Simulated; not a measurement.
**A computed series for Nb3Ga: element substitutions**

The reference is Nb₃Ga in the A15 (Cr3Si type) structure (space group Pm-3n, No. 223; a = 5.1201 Å).

Each row replaces one element on all its sites; cell and atoms are relaxed.

All numbers come from PBEsol, no spin-orbit coupling.

| change | density | shortest interatomic distance |
|---|---|---|
| base | 8.62 g/cm³ | 2.560 Å |
| Ga → B | 8.12 g/cm³ | 2.455 Å |
| Ga → Tl | 10.90 g/cm³ | 2.640 Å |
| Ga → In | 8.97 g/cm³ | 2.631 Å |

Whether these cells are dynamically stable was not tested. As relaxed here, Nb3B is a hypothetical phase, not in the database extracts checked. The final runs are not spin-polarised. Nb3B has a high density of states at the Fermi level and may be magnetic at this level.
